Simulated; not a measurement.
## W: response to strain

Base system: W in the bcc (W type) structure (space group Im-3m, No. 229; relaxed with 0.1 eV smearing).

```yaml
crystal:
  lattice:
    - [-1.59197, 1.59197, 1.59197]
    - [1.59197, -1.59197, 1.59197]
    - [1.59197, 1.59197, -1.59197]
  atoms:
    - { symbol: W, position: [0.00000, 0.00000, 0.00000] }
```

Cartesian axes are those of the cell as printed.

Strains are applied to the cell and any free atomic positions relax; under biaxial strain the out-of-plane vector relaxes too; under stress the whole cell relaxes.

Level of theory: DFT with PBE, PAW potentials and a 420 eV plane-wave cutoff, spin-orbit coupling left out, earlier PAW set.

Notes on the quantities. energy relative to the base: free energy F.

| case | energy relative to the base | volume per atom |
|---|---|---|
| base | 0 meV/atom | 16.14 Å³ |
| biaxial strain −2.27 %, plane normal [001], relaxed out of plane | +30 meV/atom | 15.71 Å³ |
| biaxial strain +1.11 %, plane normal [110], relaxed out of plane | +6.3 meV/atom | 16.35 Å³ |
| isotropic strain −1.28 % | +23 meV/atom | 15.53 Å³ |
| tensor shear ε_xz = +0.86 % | +2.1 meV/atom | 16.14 Å³ |
| uniaxial stress, 5 GPa compression along z | +3.0 meV/atom | 16.05 Å³ |

Beyond what the load breaks, stability against distortions was not tested. The final runs are not spin-polarised.
